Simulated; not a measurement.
# BaSi2, response to strain

The reference is BaSi2 (space group P-3m1, No. 164; a = 4.037 Å, c = 5.195 Å; a cell from a computed database, its experimental status unchecked; relaxed with 0.1 eV smearing). Axes: x lies along a and z along c of the hexagonal cell.

Strains are applied to the cell and any free atomic positions relax; under biaxial strain the out-of-plane vector relaxes too; under stress the whole cell relaxes. Under the 5 GPa tension the crystal leaves its starting structure: the buckled silicon layers become flat (space group Cmmm) and the cell edge along x grows from 4.037 to 4.510 Å, so that row is no small elastic response.

Level of theory: PBEsol/PAW, no spin-orbit coupling.

Notes on the quantities. pressure: mean of the normal stresses, compression positive; energy relative to the base: free energy F.

```json
[
 {"variant": "base", "pressure": "0.0 GPa", "energy relative to the base": "0 meV/atom", "shortest interatomic distance": "2.409 Å"},
 {"variant": "biaxial strain +0.99 %, plane normal [001], relaxed out of plane", "pressure": "-0.8 GPa", "energy relative to the base": "–", "shortest interatomic distance": "2.425 Å"},
 {"variant": "isotropic strain +0.94 %", "pressure": "-1.5 GPa", "energy relative to the base": "+3.5 meV/atom", "shortest interatomic distance": "2.435 Å"},
 {"variant": "uniaxial strain ε_zz = −2.03 %", "pressure": "[?]", "energy relative to the base": "[?]", "shortest interatomic distance": "[?]"},
 {"variant": "uniaxial stress, 5 GPa tension along x", "pressure": "–", "energy relative to the base": "+48 meV/atom", "shortest interatomic distance": "2.399 Å"}
]
```

**Question.** Complete the table.

**Answer.** 
- uniaxial strain ε_zz = −2.03 %, pressure: 1.0 GPa
- uniaxial strain ε_zz = −2.03 %, energy relative to the base: +2.5 meV/atom
- uniaxial strain ε_zz = −2.03 %, shortest interatomic distance: 2.396 Å

Beyond what the load breaks, stability against distortions was not tested. All final runs are without spin polarisation.
